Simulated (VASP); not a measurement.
**MgF2: band gap against strain**

MgF2 (rutile, P4_2/mnm, 11.269 Å³/atom and stress up to 0.30 GPa in the relaxed cell, c along z) under an equal strain ε along x and y, with z held. PBE in VASP (plane waves, PAW), 600 eV, 8×8×10 Γ-centred mesh, Gaussian smearing 0.05 eV; ions are relaxed, or left where forces stay under 0.02 eV/Å, within the symmetry of each cell. Gaps are the smallest on the run's k-mesh, which can miss an edge that lies off it, without spin-orbit coupling; in all rows the valence edge lies at Γ and the conduction edge at Γ.

Here s stands for strain and Eg for gap.

```
strain (%)  gap (eV)
----------  --------
0.00           6.856
0.50           6.798
1.00           6.739
1.50           6.682
3.00               ?
```

Taking a straight line for Eg over the 4 complete rows: Means: s 0.75000, Eg 6.7688. About the means, the sum of products is -0.14525 and the sum of squares of s is 1.2500; the slope is their ratio. Least squares gives Eg = 6.8559 - 0.11620·s. Residuals (row less fit): 0.0001, 0.0002, -0.0007, 0.0004; standard error 0.0006 (degrees of freedom: 2). Over these rows the gap moves by -11.62 ± 0.05 eV per unit strain.

Task: Estimate the missing Eg (s = 3.00); what did the run itself give?

Result: Eg = 6.8559 - 0.11620 × 3.0 = 6.5073 eV. The calculation gives 6.518 eV, 0.0107 eV above the prediction (3.2 % of the range of Eg in the table). The row lies outside the fitted rows, so this is an extrapolation. The scatter of the fitted rows lies at the last printed digit.

A polynomial of degree 2 through the 6 other runs of the series gives 6.517 there, so most of the miss is curvature that the fit leaves out. Rows are the converged runs of the series near zero and its far end, less any whose ions stayed unrelaxed beside relaxed ones; series whose fitted rows scatter by over a few per cent of the range, as at a crossing or softening among them, aren't shown in this form. Most that stay on the fit to the last digits aren't either.
